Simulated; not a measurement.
The parent structure is LaB₆ (space group Pm-3m, No. 221; a = 4.155 Å). Axes: x, y, z lie along the cube axes.

Method: PBE, PAW, 420 eV (no SOC).

Before the change:

- Volume per atom: 10.25 Å³
- Pressure: 0.0 GPa

Perturbation: tensile biaxial strain of 2.81 % in the plane normal to [001], as in epitaxy on a mismatched substrate; the out-of-plane cell vector and the atoms relax.

Question: What happens to the volume per atom?

Answer: The volume per atom grows by 0.55 Å³, from 10.25 Å³ to 10.80 Å³.

Question: How does this affect the pressure?

Answer: The pressure (mean of the normal stresses, compression positive) goes from zero to -8.1 GPa.

Question: What happens to the energy relative to the base?

Answer: The energy grows by 23 meV/atom.

Without a gap, meshes like the base's 11×11×11 leave anisotropic stresses uncertain by several tenths of a GPa, and small strain energies with them. No phonon test of stability was made. All final runs are without spin polarisation. An odd electron count without spin: LaB6.
